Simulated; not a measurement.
Consider the following.

```
GaN
1.0
    6.06454     0.00000     0.00000
    0.00000     3.29546     0.00000
    0.00000     0.00000     5.40893
Ga N
4 4
Cartesian
  4.08089   2.47159   4.90400
  5.01592   0.82386   2.19954
  1.98365   0.82386   0.50493
  1.04862   2.47159   3.20939
  2.02626   2.47159   4.84127
  1.00602   0.82386   2.13680
  4.03829   0.82386   0.56766
  5.05853   2.47159   3.27213
```

This is a hypothetical Pnma polymorph of GaN, not the stable wurtzite phase. No spin polarisation.

Electron doping at 7.0×10^21 cm⁻³ (0.757 per cell), with a uniform compensating background at fixed cell and a 300 K Fermi–Dirac width.

The values are results of PBE/PAW, spin-orbit coupling left out, not measurements. Settings: 8×14×9 k-points, 0.0259 eV Fermi–Dirac smearing.

Task: The doped cell is metallic. Is the gap that remains between its valence and conduction bands direct or indirect, and where do the band edges lie?

Result: Direct at Γ.

Task: Estimate the Fermi level relative to the doped band's edge (positive inside the band; to 0.05 eV).

Result: +2.35 eV.

Carriers are added with a uniform compensating background; total energy and stress of such cells depend on the potential's zero and are not compared. Relaxations keep the symmetry of their start, so a distortion to a lower symmetry or another phase is not found.
